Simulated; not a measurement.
**Ni_Mo (monolayer 1H MoS2 host)**

These are PBE, PAW (plane waves to 420 eV) values and carry that method's errors. The supercell holds 48 host sites (4×4×1 repeats of a cell of 3 atoms), with a 3×3×1 Γ-centred k-point sampling for the final energies. Site at the start: the Mo site. These values are not converged in cell size to better than tenths of an eV.  Spin–orbit coupling is left out, and no Hubbard U is applied to the open shells. Each state is the lowest found from its start. Only a non-spin-polarised run and a start at 4 μB were tried, so an intermediate moment, such as 2 μB, could lie lower than both.

```
charge         moment (μB)  point group  largest move off a lattice site (Å)  above the lowest spin state (eV)
------  ------------------  -----------  -----------------------------------  --------------------------------
0       not spin-polarised           Cs                                 0.63                              0.00
0                      4.0          C2v                                 0.13                              0.36
```

Point groups are those of the whole cell at tolerances of 0.03 and 0.1 Å ("near" where only the looser one holds); none is given for unsettled states.

All states together cost roughly 7 core-hours.
